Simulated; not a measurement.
**BaSiO3 (model structure, from the tetragonal perovskite type, P4mm, No. 99): band gap by level of theory**

No measured value is used here.

| level (code) | value (eV) |
|---|---|
| LDA | 1.14 |
| PBEsol+SOC | 1.16 (indirect) |
| r²SCAN+SOC | 1.90 (indirect) |
| HSE06 | ___ |
| G0W0@PBEsol+SOC | 3.49 ± 0.004 |

Problem. What belongs in the gaps?

Solution. 
- HSE06, value (eV): 2.93

Computed values are for a static lattice. Spin–orbit coupling is included only where a level's name says +SOC; with heavier elements it mostly lowers gaps and can invert bands.  A ± on a computed value is a rough bar: the spread of its extrapolation, a floor set from checks against published values, or a statistical error. LDA, PBEsol+SOC, r²SCAN+SOC, HSE06: the gap is read on the k mesh or supercell of the run alone and can be too large. Values are at the PBEsol cell. Cutoffs and k meshes differ between the levels. The program's density-functional and Hartree–Fock values are scalar-relativistic unless marked +SOC, with PAW data made under PBE.

A model structure was made by putting elements into a prototype or built by hand; it is no filed structure, need not be a known phase, and can be a saddle point held by its symmetry.
